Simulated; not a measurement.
Consider a (001) superlattice of 2 unit cells of SrTiO3 and 6 of KTaO3 (both in the cubic perovskite type), in-plane lattice that of SrTiO3; the cell holds Sr2O24Ti2K6Ta6 (untilted, as the cell's symmetry holds it, where a distortion can lie lower).

Calculation: PBE (plane waves to 420 eV, PAW). Spin–orbit coupling is left out; the runs are not spin-polarised. Its k-point mesh 9×9×1, Fermi–Dirac width 0.05 eV.

### Question
Predict its period.

### Answer
The period is 32.90 Å and the in-plane lattice vector is held at SrTiO3's 3.936 Å. The relaxed cell is polar: cations and oxygens of the same layer shift apart along the normal, so the period needn't equal the sum of unpolarised bulk layers.
